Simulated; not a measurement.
Consider S vacancy in BeS (F-43m), charge state +2. The step: a nearby S atom hops onto the vacant site; the atom moves 3.47 Å along (0.00, -0.50, 0.50) of the unit cell; the moving atom starts with neighbours Be at 2.02, 2 Be at 2.12, Be at 2.14 Å and ends with Be at 2.02, 2 Be at 2.12, Be at 2.14 Å. DFT values are from the program (plane-wave PAW, 420 eV unless said) in a cell of 64 host sites, spin-restricted, static, with no finite-size correction. The charge state is imposed; whether it is stable for some Fermi level was not computed. Forms of the defect that were not tried may lie lower. For the PBE band: the program found a first-order saddle point.

| Level | Forward barrier (eV) | Cost of the band or of the saddle's single point |
|---|---|---|
| CHGNet universal potential (has no charge state), its own band | 1.39 | - |
| PBE, a 2×2×2 k-point mesh shifted by half a step, band relaxed | 2.29 | around 50 core-minutes (rough) |
| r2SCAN at 500 eV, a 2×2×2 k-point mesh shifted by half a step, same geometries | 2.39 | around 90 core-seconds (rough) |

At the Γ point alone and the same geometries, HSE06 less PBE is +0.14 eV for this barrier.

The program is a quantum-chemistry and plane-wave code.
